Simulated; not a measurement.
Consider this model of liquid or glassy (it is in mid-quench) IGZO (In6Ga12Zn6O33). The frame is taken from the quench, at a set temperature of 1667 K (mean kinetic temperature of the ramp that ends there 1652 K), run with the CHGNet potential and a short-range wall. O atoms were pushed apart under 1.9 Å during the dynamics, to hinder bonds among them. The volume is set by the preparation, not predicted. It is a model cell: composition and starting density were chosen by hand, and all elements were melted together. The stretch lasted under a few ps.

```
Ga4In2Zn2O11
1.0
    8.89183     0.00000     0.00000
    0.00000     8.89183     0.00000
    0.00000     0.00000     8.89183
In Ga Zn O
6 12 6 33
Direct
  0.03815   0.53598   0.26857
  0.77044   0.11572   0.81185
  0.60787   0.80265   0.83715
  0.93373   0.62354   0.88258
  0.64432   0.56924   0.53428
  0.11435   0.93067   0.08279
  0.72773   0.72674   0.19275
  0.84313   0.11348   0.14314
  0.01056   0.15931   0.53242
  0.00047   0.50207   0.58484
  0.37123   0.30378   0.41761
  0.65325   0.46147   0.94313
  0.35556   0.31676   0.10045
  0.05695   0.29943   0.93004
  0.44958   0.97688   0.20233
  0.32931   0.46471   0.73646
  0.41558   0.18933   0.81275
  0.31124   0.99490   0.58304
  0.69079   0.33817   0.24654
  0.40395   0.63779   0.12893
  0.31350   0.80769   0.82889
  0.63772   0.95403   0.49426
  0.31192   0.74556   0.38615
  0.94173   0.83402   0.47717
  0.69655   0.65573   0.99816
  0.60546   0.86055   0.30309
  0.43353   0.07957   0.45975
  0.82686   0.05498   0.56079
  0.29125   0.30367   0.63172
  0.07216   0.64869   0.46704
  0.99422   0.21656   0.76131
  0.02070   0.33763   0.46285
  0.27429   0.03581   0.80688
  0.81233   0.50095   0.69723
  0.11091   0.99507   0.51139
  0.14621   0.54927   0.72351
  0.79015   0.54287   0.32689
  0.61965   0.28111   0.80484
  0.10382   0.84129   0.87083
  0.08337   0.48904   0.01506
  0.94386   0.81607   0.23358
  0.38335   0.79105   0.60063
  0.49011   0.14465   0.06461
  0.72305   0.75916   0.62188
  0.49302   0.59370   0.78875
  0.70516   0.11521   0.28829
  0.27522   0.56458   0.27147
  0.25430   0.22583   0.26457
  0.56127   0.36178   0.45756
  0.80448   0.35059   0.02852
  0.27265   0.89011   0.24200
  0.84210   0.96692   0.98199
  0.56690   0.98664   0.73747
  0.43630   0.83049   0.02457
  0.52604   0.44448   0.14332
  0.03104   0.17341   0.12687
  0.32327   0.34902   0.89796
```

All values below come from PBE, scalar-relativistic without spin-orbit coupling (plane waves to 420 eV, PAW). Sampling: the zone centre alone; Fermi-Dirac width 0.1 eV; no spin polarisation.

**Question.** What static pressure (without the ions' kinetic part) does the frame have on this sampling and cutoff?

**Answer.** 50.3 kbar

**Question.** Give the DFT forces beside those of the CHGNet potential, and the mean absolute difference of the components.

**Answer.** 
```
atom     Fx     Fy     Fz  Fx CHGNet  Fy CHGNet  Fz CHGNet
----  -----  -----  -----  ---------  ---------  ---------
In1   -0.47  -0.57  -1.52      -0.35      -0.32      -1.26
In2    1.14  -0.52  -1.56       1.14      -0.76      -1.51
In3    0.62  -1.27   0.43       0.41      -0.73       0.09
In4    2.36   1.13  -0.76       2.24       0.98      -0.93
In5   -0.42  -1.60   0.15      -0.72      -1.33       0.04
In6   -1.85   0.52  -0.13      -1.63       0.51      -0.32
Ga7    2.39   0.73   2.20       2.16       0.84       2.14
Ga8   -1.74  -1.18  -0.75      -1.71      -1.25      -0.43
Ga9   -1.85  -0.50   2.22      -1.71      -0.42       1.94
Ga10  -0.36  -1.41   1.77      -0.48      -1.38       1.50
Ga11  -0.49  -1.87   1.68      -0.48      -1.79       1.46
Ga12  -2.03  -3.36  -1.36      -1.72      -3.04      -1.27
Ga13   1.18  -1.56   1.87       0.86      -1.53       1.58
Ga14  -0.68  -0.09   1.57      -0.46       0.03       1.59
Ga15   1.93   2.40  -1.10       1.69       2.26      -0.94
Ga16   0.36   4.30  -0.85       0.36       3.44      -0.99
Ga17   2.64  -2.95  -0.57       1.93      -2.57      -0.52
Ga18  -2.17  -1.45   2.22      -1.77      -1.10       1.94
Zn19  -0.14   0.01   1.24      -0.20      -0.29       1.30
Zn20   0.67   0.72  -1.27       0.43       0.65      -1.12
Zn21  -1.02  -0.02  -0.71      -0.70      -0.12      -0.63
Zn22   0.12   1.26   1.32       0.00       1.30       1.12
Zn23  -0.66  -0.79   3.01      -0.75      -0.83       2.85
Zn24   0.41   0.76   0.03       0.35       0.75       0.02
O25    1.87   1.00   0.22       1.82       0.61       0.89
O26   -0.81  -2.22  -1.38      -0.66      -2.37      -1.66
O27    2.01   1.05  -2.25       1.78       0.80      -1.88
O28    0.10  -0.37   0.40       0.13      -0.52       0.55
O29    1.17  -2.11  -3.09       1.44      -1.93      -2.55
O30   -0.55   2.07  -0.47      -0.55       1.91      -0.39
O31   -0.59  -0.26  -0.29      -0.65      -0.06      -0.02
O32   -0.22   2.81  -1.94      -0.28       2.55      -1.69
O33    0.98   0.63  -1.21       0.92       0.74      -1.11
O34    1.90  -0.02   0.76       2.13      -0.10       0.93
O35    1.51  -2.03  -0.26       1.53      -1.99      -0.23
O36   -1.28   0.69   1.27      -1.34       0.92       1.31
O37   -0.33   0.94  -1.27      -0.31       0.94      -1.36
O38   -2.47   1.69   0.28      -2.57       1.62       0.09
O39   -1.63  -2.27   0.78      -1.65      -2.22       0.69
O40   -0.48   0.50   1.35      -0.68       0.31       1.08
O41   -1.15  -0.99  -0.23      -1.30      -1.01      -0.28
O42   -1.00   0.11  -1.18      -1.10      -0.05      -1.02
O43   -1.27  -0.61   0.31      -1.14      -0.50       0.00
O44    0.81   1.58  -0.83       0.78       1.48      -0.83
O45   -0.04  -1.51   0.37       0.25      -1.63       0.52
O46    0.60   1.63  -0.49       0.90       1.74      -0.81
O47   -0.08  -0.86   0.42      -0.08      -1.03       0.34
O48    1.38   1.97  -0.43       1.28       2.02      -0.45
O49    0.66   1.73  -0.11       0.54       1.60      -0.24
O50    0.97  -0.67   0.66       0.81      -0.55       0.75
O51   -1.10   0.38   0.42      -0.57       0.53       0.42
O52   -1.04   0.48   0.18      -1.12       0.45       0.25
O53    0.02   3.28  -0.84       0.13       3.46      -0.39
O54    0.56  -1.59  -0.60       0.77      -1.42      -0.77
O55   -0.69   1.00  -1.79      -0.69       0.91      -1.88
O56    2.02  -0.30  -1.84       1.77      -0.07      -1.55
O57   -1.75  -0.37   3.96      -1.15      -0.41       3.65
```
(forces in eV/Å)
Mean absolute difference 0.168 eV/Å against an r.m.s. DFT component of 1.40 eV/Å.
